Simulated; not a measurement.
Defect calculation: B interstitial in TiSi2 (Fddd)

These are PBE, PAW (plane waves to 420 eV) values and carry that method's errors. Cell and caveats: 48-site cell; 4×5×4 shifted k-points; start: void with 4Si nearest; no Hubbard U; energies good to tenths of an eV; the relaxation kept the symmetry of the starting site; relaxed from one start, so a lower configuration may exist; flagged in the runs: a host that isn't quite at rest in this cell.

Neighbours after relaxation, in Å: of the B atom: Si 2.00, Si 2.00, Si 2.04, Si 2.04, Ti 2.49, Ti 2.49.

The name describes the start; the neighbours show where the added atom ended.

```csv
charge,moment (μB),largest move off a lattice site (Å)
0,not spin-polarised,0.32
```

Flagged in the runs: a host that isn't quite at rest in this cell.
